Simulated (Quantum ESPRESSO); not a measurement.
Output of a Quantum ESPRESSO run (abridged):

```
     Message from routine setup:
     using ibrav=0 with symmetry is DISCOURAGED, use correct ibrav instead
     G-vector sticks info
     --------------------
     sticks:   dense  smooth     PW     G-vecs:    dense   smooth      PW
     Sum        1759    1411    447                36685    26393    4675

     bravais-lattice index     =            0
     lattice parameter (alat)  =      14.1841  a.u.
     unit-cell volume          =     768.6257 (a.u.)^3
     number of atoms/cell      =            4
     number of atomic types    =            3
     number of electrons       =        32.00
     number of Kohn-Sham states=           20
     kinetic-energy cutoff     =      40.0000  Ry
     charge density cutoff     =     200.0000  Ry
     scf convergence threshold =      1.0E-11
     mixing beta               =       0.7000
     number of iterations used =            8  plain     mixing
     Exchange-correlation=  SLA  PZ   NOGX NOGC
                           (   1   1   0   0   0   0   0)

     crystal axes: (cart. coord. in units of alat)
               a(1) = (   0.287077   0.165744   0.943459 )
               a(2) = (  -0.287077   0.165744   0.943459 )
               a(3) = (   0.000000  -0.331488   0.943459 )

     reciprocal axes: (cart. coord. in units 2 pi/alat)
               b(1) = (  1.741693  1.005567  0.353310 )
               b(2) = ( -1.741693  1.005567  0.353310 )
               b(3) = (  0.000000 -2.011134  0.353310 )

     ./mg_lda_v1.4.uspp.F.UPF
     Pseudo is Ultrasoft, Zval = 10.0
     Using radial grid of  821 points,  7 beta functions with:
     Q(r) pseudized with  8 coefficients,  rinner =    1.200   1.200   1.200
                                                       1.200   1.200

     ./te_lda_v1.uspp.F.UPF
     Pseudo is Ultrasoft + core correction, Zval =  6.0
     Using radial grid of  891 points,  5 beta functions with:
     Q(r) pseudized with  6 coefficients,  rinner =    1.800   1.800   1.800
                                                       1.800   1.800

     ./s_lda_v1.4.uspp.F.UPF
     Pseudo is Ultrasoft + core correction, Zval =  6.0
     Using radial grid of  907 points,  6 beta functions with:
     Q(r) pseudized with  8 coefficients,  rinner =    1.300   1.300   1.300
                                                       1.300   1.300

     atomic species   valence    mass     pseudopotential
     Mg               10.00    24.30500     Mg( 1.00)
     Te                6.00   127.60000     Te( 1.00)
     S                 6.00    32.06000     S ( 1.00)

      6 Sym. Ops. (no inversion) found

   Cartesian axes

     site n.     atom                  positions (alat units)
         1        Mg     tau(   1) = (   0.0000000   0.0000000   2.8041040  )
         2        Mg     tau(   2) = (   0.0000000   0.0000000   1.4436430  )
         3        Te     tau(   3) = (   0.0000000   0.0000000   0.3483913  )
         4        S      tau(   4) = (   0.0000000   0.0000000   1.7721367  )

     number of k points=    85  Gaussian smearing, width (Ry)=  0.0007
                       cart. coord. in units 2pi/alat
        k(    1) = (   0.0000000   0.0000000   0.0000000), wk =   0.0027435
        k(    2) = (   0.0000000  -0.2234594   0.0392566), wk =   0.0164609
        k(    3) = (   0.0000000  -0.4469187   0.0785133), wk =   0.0164609
   [... 82 lines left out ...]

     Dense  grid:    36685 G-vectors     FFT dimensions: (  64,  64,  64)

     Smooth grid:    26393 G-vectors     FFT dimensions: (  60,  60,  60)

     Initial potential from superposition of free atoms

     starting charge      31.3994, renormalised to      32.0000

     Self-consistent Calculation

     iteration #  1     ecut=    40.00 Ry     beta= 0.70
     Davidson diagonalization with overlap
     ethr =  1.00E-02,  avg # of iterations =  6.6

     total energy              =    -300.95951767 Ry
     estimated scf accuracy    <       0.33035796 Ry

     iteration #  2     ecut=    40.00 Ry     beta= 0.70
     Davidson diagonalization with overlap
     ethr =  1.03E-03,  avg # of iterations =  2.3

     total energy              =    -301.04857875 Ry
     estimated scf accuracy    <       0.08373878 Ry

     iteration #  3     ecut=    40.00 Ry     beta= 0.70
     Davidson diagonalization with overlap
     ethr =  2.62E-04,  avg # of iterations =  4.4

     total energy              =    -301.06584826 Ry
     estimated scf accuracy    <       0.00536397 Ry

   [... 6 blocks of this kind left out ...]

     iteration # 10     ecut=    40.00 Ry     beta= 0.70
     Davidson diagonalization with overlap
     ethr =  1.05E-11,  avg # of iterations =  2.7

     total energy              =    -301.06735798 Ry
     estimated scf accuracy    <          2.0E-10 Ry

     iteration # 11     ecut=    40.00 Ry     beta= 0.70
     Davidson diagonalization with overlap
     ethr =  6.17E-13,  avg # of iterations =  3.6

     End of self-consistent calculation

          k = 0.0000 0.0000 0.0000 (  3291 PWs)   bands (ev):

   -71.6747 -70.9768 -39.1172 -39.0955 -39.0955 -38.4203 -38.4203 -38.3989
    -8.7207  -6.9563  -0.6424   1.5331   1.5331   2.4789   3.4000   3.4000
     4.6556   6.9133   8.8424   8.8425

          k = 0.0000-0.2235 0.0393 (  3281 PWs)   bands (ev):

   -71.6747 -70.9768 -39.1172 -39.0955 -39.0955 -38.4204 -38.4203 -38.3989
    -8.6847  -6.9038  -0.5504   1.1934   1.4792   2.4163   2.7801   3.2793
     5.1420   7.4421   8.3948   8.7901

   [... 83 blocks of this kind left out ...]

     the Fermi energy is     4.1995 ev

!    total energy              =    -301.06735798 Ry
     estimated scf accuracy    <          8.7E-12 Ry
     smearing contrib. (-TS)   =      -0.00000000 Ry
     internal energy E=F+TS    =    -301.06735798 Ry

     The total energy is F=E-TS. E is the sum of the following terms:
     one-electron contribution =    -241.60880605 Ry
     hartree contribution      =     120.09465644 Ry
     xc contribution           =     -55.72856385 Ry
     ewald contribution        =    -123.82464452 Ry

     convergence has been achieved in  11 iterations

     Forces acting on atoms (cartesian axes, Ry/au):

     atom    1 type  1   force =     0.00000000    0.00000000    0.00085575
     atom    2 type  1   force =     0.00000000    0.00000000   -0.00018678
     atom    3 type  2   force =     0.00000000    0.00000000    0.00068959
     atom    4 type  3   force =     0.00000000    0.00000000   -0.00135856

     Total force =     0.001757     Total SCF correction =     0.000011

          total   stress  (Ry/bohr**3)                   (kbar)     P=      -26.71
  -0.00018183   0.00000000  -0.00000000          -26.75        0.00       -0.00
  -0.00000000  -0.00018183   0.00000000           -0.00      -26.75        0.00
   0.00000000  -0.00000000  -0.00018096            0.00       -0.00      -26.62

   JOB DONE.
```

**Question.** Write an input that gives this output.

**Answer.** Other spellings and defaults could give the same log, and not every line can be read from it. The input that was run (DFT, LDA (PZ), plane waves, GBRV 1.5 ultrasoft (LDA) pseudopotentials):

```fortran
&control
   calculation = 'scf'
   prefix = 'Mg2TeS'
   outdir = './work'
   pseudo_dir = './'
   tprnfor = .true.
   tstress = .true.
/
&system
   ibrav = 0
   nat = 4
   ntyp = 3
   ecutwfc = 40
   ecutrho = 200
   occupations = 'smearing'
   smearing = 'gaussian'
   degauss = 0.000734986
/
&electrons
   conv_thr = 1.0e-11
/
ATOMIC_SPECIES
Mg    24.3050  mg_lda_v1.4.uspp.F.UPF
Te   127.6000  te_lda_v1.uspp.F.UPF
S     32.0600  s_lda_v1.4.uspp.F.UPF
CELL_PARAMETERS bohr
   4.071925097     2.350927051    13.382114449
  -4.071925097     2.350927051    13.382114449
   0.000000000    -4.701854102    13.382114449
ATOMIC_POSITIONS crystal
Mg    0.990717000    0.990717000    0.990717000
Mg    0.510053000    0.510053000    0.510053000
Te    0.123090000    0.123090000    0.123090000
S     0.626113000    0.626113000    0.626113000
K_POINTS automatic
9 9 9  0 0 0
```

The starting cell comes from a database of computed structures (which also holds hypothetical and non-ambient phases and stackings), without a prior relaxation at this level.
